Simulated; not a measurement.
**H-capped wurtzite ZnO nanowire along [0001], 48 atoms a period besides the caps**

Method: PBE (plane waves to 420 eV, PAW). Mesh 1×1×6. No spin polarisation. One-dimensional cell, images about 11 Å apart. An idealised model, cut from the bulk lattice. Only distortions within the start's symmetry and period were free. On relaxing, bonds broke or formed, so the name tells the start alone. Buckling under compression is shut out by symmetry and the short period.

| Item | Result |
|---|---|
| period along the axis (72 atoms) | 5.189 Å |
| largest distance between nuclei across the axis | 13.30 Å |
| PBE gap | 2.45 eV, direct at Γ |
| electron mass along the axis (PBE) | 0.60 mₑ |
| hole mass along the axis (PBE) | 4.7 mₑ |
| valence and conduction edges under the vacuum level (PBE) | 6.78 and 4.33 eV |
| axial stiffness dF/dε | 110 nN |
